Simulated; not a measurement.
Consider BAs (space group P6_422, No. 181; a = 3.429 Å, c = 7.403 Å; a hypothetical phase, not in the database extracts checked).

Levels (PAW): PBEsol (420 eV, scalar-relativistic without spin-orbit coupling); r2SCAN (500 eV, without spin-orbit coupling); HSE06 (420 eV, without spin-orbit coupling).

One geometry, relaxed with PBEsol, under each level:

| level | band gap | lowest conduction level above the VBM at special points | pressure |
|---|---|---|---|
| PBEsol | 0.31 eV | M 0.31 eV; K 0.67 eV; L 1.74 eV; A 1.91 eV | 0.00 GPa |
| r2SCAN | 0.61 eV | M 0.61 eV; K 0.91 eV; L 2.06 eV; A 2.35 eV | 2.69 GPa |
| HSE06 | … | … | – |

Question: Give the withheld HSE06 results, with the conduction levels at Γ, M, K and L (A was not evaluated under HSE06).

Answer: 
- HSE06, band gap: 0.90 eV
- HSE06, lowest conduction level above the VBM at special points: M 0.90 eV; K 1.35 eV; L 2.45 eV; Γ 2.90 eV

Single points use the geometry relaxed with PBEsol. Their cutoffs differ, which shifts pressures a little. HSE06 gaps are upper bounds (no full band path). Whether these cells are dynamically stable was not tested. The base started in P3_121 and relaxed to P6_422 at this level.
